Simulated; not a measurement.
Starting geometry of a relaxation of a model of amorphous Si30N44Ge3, as a machine-learned potential (CHGNet) left it. It is a model cell: composition and starting density were chosen by hand, and all elements were melted together.

```xyz
77
Lattice="9.5960 0.0000 0.0000 0.0000 9.5960 0.0000 0.0000 0.0000 9.5960" Properties=species:S:1:pos:R:3 pbc="T T T"
Si     2.8478     1.1350     2.2782
Si     6.2428     6.7465     6.8038
Si     0.8332     0.3489     4.0674
Si     4.2653     9.1576     0.5454
Si     6.9428     8.4427     9.2417
Si     4.0916     5.5381     3.2379
Si     7.7318     4.1037     6.9151
Si     1.5071     3.4460     6.6138
Si     7.2533     1.4321     7.8710
Si     5.4617     8.1013     4.4851
Si     9.1283     4.8630     4.4835
Si     4.9225     9.3190     7.2508
Si     9.4310     3.1821     8.9235
Si     0.4488     0.7199     7.1908
Si     5.4947     1.1824     3.0671
Si     7.9539     5.2405     2.4309
Si     1.4369     5.6124     0.4710
Si     0.8256     3.1554     2.0140
Si     8.0975     5.8224     9.1932
Si     3.5075     5.3661     7.9333
Si     3.5878     2.8099     4.5818
Si     2.5785     8.8856     5.4274
Si     6.2370     3.7266     4.5460
Si     1.3781     6.9985     3.3805
Si     2.8976     6.1696     5.8181
Si     8.1635     7.5812     4.1036
Si     4.7899     2.9232     7.2064
Si     3.8422     3.8998     0.7616
Si     2.3237     8.0339     8.1616
Si     5.9463     6.6432     1.7799
N      3.8912     1.4229     3.6772
N      4.2514     3.9401     8.6068
N      6.2113     8.2449     7.6851
N      0.0255     4.9310     9.1917
N      4.3354     8.9189     5.6443
N      0.8973     9.0410     8.3849
N      2.2179     4.9643     6.8085
N      5.6227     8.0431     0.7439
N      6.8551     7.4208     5.3036
N      9.4572     2.3629     0.8228
N      4.9843     6.9800     3.2962
N      1.4103     0.5859     5.7299
N      2.5816     6.4427     8.9918
N      2.6191     5.9322     4.0910
N      7.8502     3.0255     8.2411
N      4.5297     6.0947     6.6747
N      2.2056     7.5994     6.4746
N      6.1728     3.6065     6.2585
N      3.9426     2.2053     1.2277
N      2.8494     9.3273     1.3992
N      5.0939     1.3017     1.2624
N      9.3632     3.9574     5.9380
N      4.5985     4.1009     4.1028
N      5.5297     1.3588     7.4674
N      1.9201     8.6018     3.8396
N      7.4833     0.4989     9.3154
N      3.2700     2.7138     6.2338
N      0.9087     2.3499     7.8011
N      9.5826     6.5699     4.4149
N      8.3111     0.8129     6.6028
N      8.8300     9.2937     4.0145
N      1.0774     6.8489     1.6501
N      9.4814     4.3534     2.8178
N      8.3768     7.5072     9.4047
N      6.2069     9.4108     3.7340
N      6.6921     2.2112     3.8374
N      3.7338     9.0377     8.4608
N      7.6036     6.9676     2.5867
N      7.4231     4.8042     4.0726
N      7.0803     5.2343     0.9400
N      1.3437     1.7330     2.9930
N      7.4009     5.6725     7.5712
N      2.0957     4.0784     1.1276
N      4.5083     5.2658     1.5912
Ge     0.3006     8.3755     0.5531
Ge     8.1065     1.2013     1.2986
Ge     7.5493     0.7540     4.7817
```

Method: PBE, scalar-relativistic without spin-orbit coupling (plane waves to 420 eV, PAW). Sampling: the zone centre alone; Fermi-Dirac width 0.02 eV; no spin polarisation. The cell may change its volume and shape.

Cut-offs for bonds: Si-Si 2.60 Å, Si-N 2.14 Å, Si-Ge 2.70 Å, N-N 1.70 Å, N-Ge 2.29 Å, Ge-Ge 2.81 Å. Two cations that share two anions don't count as bonded, nor two that share one unless they lie closer than Si-Si 2.38 Å, Si-Ge 2.47 Å, Ge-Ge 2.57 Å.

Q: What does the relaxation do?

A: The energy falls by 27 meV/atom in 20 steps, and the largest force component goes from 1.03 to 0.027 eV/Å. The calculation finished and met its thresholds. The volume changes by -2.6 %, to 860.8 Å³ (the energy change holds a step of up to some meV/atom where a fresh plane-wave basis is taken at the new cell). Stress components of up to 0.1 GPa stay. Mean coordination at one set of cut-offs (all bonds within the cut-offs count, those among Si and Ge too): Si 4.00 to 4.00, N 2.98 to 2.98, Ge 3.00 to 3.67. A later run seeded with moments lost them.

Q: Which 12 atoms move most, and how (Å, apart from the cell's own change and a common shift)?

A: 
| atom | dx | dy | dz |
|---|---|---|---|
| Ge76 | 0.67 | -0.42 | -0.16 |
| N71 | 0.29 | 0.36 | 0.27 |
| N70 | 0.16 | -0.31 | -0.16 |
| Si21 | -0.23 | -0.21 | -0.18 |
| Si30 | -0.24 | 0.21 | 0.12 |
| N50 | -0.26 | 0.08 | -0.13 |
| N53 | -0.19 | -0.15 | -0.15 |
| N41 | -0.25 | 0.09 | 0.05 |
| Si18 | 0.10 | 0.21 | 0.13 |
| N61 | 0.02 | 0.17 | -0.18 |
| N73 | 0.14 | 0.14 | 0.15 |
| N31 | 0.08 | -0.23 | 0.00 |
